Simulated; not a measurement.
Consider LaAlO3 (space group R-3c, No. 167; a = 5.3529 Å, c = 13.0480 Å (hexagonal axes)). Axes: x lies along a and z along c of the hexagonal cell.

Modification: the symmetric strain tensor [-0.0256 0.0122 0.0057; 0.0122 0.0003 -0.0106; 0.0057 -0.0106 0.0038], atoms relaxed at fixed cell.

Computed with PBEsol/PAW, no spin-orbit coupling, earlier PAW set.

Q: Give the band edges at the high-symmetry points of the new zone, measured from its valence-band maximum.

A: 
| point | valence edge (eV) | conduction edge (eV) |
|---|---|---|
| Γ | 0.00 | 3.75 |
| X | -0.24 | 4.54 |
| Y | -0.29 | 4.52 |
| Z | -0.37 | 4.51 |
| R | -0.80 | 4.59 |
| T | -0.15 | 4.59 |
| U | -0.17 | 4.56 |
| V | -0.15 | 4.55 |

The gap is 3.75 eV, direct at Γ.

No phonon test of stability was made. k-point labels follow each cell's own Brillouin zone.
